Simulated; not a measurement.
B13C2 (space group R-3m, No. 166; a cell from a computed database, its experimental status unchecked)

B13C2 is taken in the trigonal space group R-3m, hexagonal axes (No. 166), Pearson symbol hR15. Lattice parameters: a = 5.6346 Å, b = 5.6346 Å, c = 12.0568 Å, α = 90.00°, β = 90.00°, γ = 120.00°. B1 on 3b sees 2 C at 1.443 Å (linear). B2 on 18h is surrounded by 1 C at 1.600 Å and 5 B at 1.780–1.810 Å. B3 on 18h is coordinated by 6 B at 1.758–1.810 Å. C on 6c sees 1 B at 1.443 Å and 3 B at 1.600 Å (tetrahedral). (Neighbours: up to the widest gap in distance over summed covalent radii, below 1.35, at either atom.)
(The calculation used a cell of 15 atoms; values per cell refer to that cell.)

Computed with PBEsol/PAW, no spin-orbit coupling. k-mesh 8×8×8 (Γ-centred); smearing 0.05 eV (Fermi–Dirac).

| Property | Result |
|---|---|
| Volume per atom | 7.37 Å³ |
| Density | 2.47 g/cm³ |
| Band gap | zero |
| Total energy | -165.270 eV/atom (σ→0; compares only within this code and set-up) |

No phonon test of stability was made. The final runs are not spin-polarised. An odd electron count without spin: B13C2.
